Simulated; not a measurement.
Consider WS$_{2}$ (space group R3m, No. 160; a = 3.1720 Å, c = 18.7251 Å (hexagonal axes); layered, stacked along the Cartesian z axis).

Calculations: unnamed code, r2SCAN+rVV10, PAW, cutoff 500 eV, scalar-relativistic without spin-orbit coupling, earlier PAW set.

Now apply this change: the layers are restacked (two layers a cell, second turned by 180° and shifted by a/√3 one way, start P6_3/mmc; a/√3 is a third of the long diagonal of a hexagonal layer's cell, and shifts in brackets are in units of the in-plane vectors) and relaxed.

Starting cell:

```
CELL_PARAMETERS angstrom
     -1.58600    -2.74704     0.00000
     -1.58600     2.74704     0.00000
      0.00000     0.00000   -12.48338
ATOMIC_POSITIONS crystal
  S  0.66667 0.33333 0.00000
  W  0.00000 0.00000 0.87485
  S  0.66667 0.33333 0.74977
  S  0.66667 0.33333 0.50000
  W  0.33333 0.66667 0.37485
  S  0.66667 0.33333 0.24977
```

Question: Estimate the effect on the energy relative to the base.

Answer: The energy goes up by 22 meV/atom.

Question: What happens to the gap character?

Answer: The gap character (in this cell's own zone, which can be folded) is indirect, Γ → k = (0.167, 0.167, 0) in the run's primitive reciprocal basis.

With W present, leaving out spin-orbit coupling can change the band edges. Whether these cells are dynamically stable was not tested. k-point labels follow each cell's own Brillouin zone.
